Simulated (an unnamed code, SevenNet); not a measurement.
For PbF4 (I4/mmm, No. 139), the machine-learned potential SevenNet-l3i5 (trained on PBE and PBE+U data) gives:

equilibrium lattice constant a: 4.374 Å
lattice parameter c: 8.714 Å

Q: What does r²SCAN (unnamed code, plane waves, PAW) give for the same quantities?

A: 
- lattice constant a: 4.295 Å (falls by 1.8 %)
- lattice parameter c: 7.959 Å (falls by 8.7 %)

Changes are worked out from the printed values.

Unless a cell is named, each level is at its own relaxed cell (SevenNet-l3i5 16.67, r²SCAN 14.68 Å³/atom).

Levels without +SOC leave out spin–orbit coupling, which shifts energies and cells of such heavy elements.

The unnamed code's density-functional and Hartree–Fock values are scalar-relativistic unless marked +SOC, with PAW data made under PBE.
